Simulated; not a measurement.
Start from KF in the rock salt structure (space group Fm-3m, No. 225; a = 5.307 Å). Axes: x, y, z lie along the cube axes.

Level of theory: PBEsol (PAW; 420 eV plane waves; no SOC).

Base values:

Pressure: -0.01 GPa
Valence-band top at Γ: 0.00, 0.00, 0.00 eV

It is then changed as follows: the cell is stretched by 3.00 % along z with no lateral relaxation; the atoms relax in the strained cell.

**Question.** How does this affect the pressure?

**Answer.** The pressure (mean of the normal stresses, compression positive) shrinks by 0.84 GPa to -0.85 GPa.

**Question.** Estimate the effect on the valence-band top at Γ.

**Answer.** The valence-band top at Γ (three highest levels, from the VBM) becomes 0.00, 0.00, -0.04 eV (base: 0.00, 0.00, 0.00 eV).

**Question.** Estimate the effect on the energy relative to the base.

**Answer.** The energy grows by 3.2 meV/atom.

The levels and masses belong to the bands next to the band gap. No phonon test of stability was made.
